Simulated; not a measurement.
Surface energy of the (0001) surface of rhombohedral As in its 1x1 cell, outermost plane spacing 1.29 Å in the ideal cut, worked from total energies, which count from the potentials' own zero.

Calculation: PBE with D3(BJ) dispersion (plane waves to 420 eV, PAW).

Slab: 8 atoms, 11.4 Å thick at the start; k 11x11x1, smearing 0.1 eV, dipole-corrected; all atoms relaxed; start symmetry kept, larger cells not searched; no spin, no spin-orbit, no U.

```tsv
quantity	value
slab, As8	-38851.7807 eV
bulk cell, As2, on the slab's in-plane mesh	-9713.1101 eV
area of one face	12.391 Å²
```

Problem. What surface energy follows, as the mean over the slab's two faces?

Solution. the slab holds N = 4 bulk cells, so E(slab) − N·E(bulk) = 0.660 eV. Divided by 2A = 24.78 Å² this is 26.6 meV/Å², and with 1 eV/Å² = 16.02 J/m², γ = 0.43 J/m².
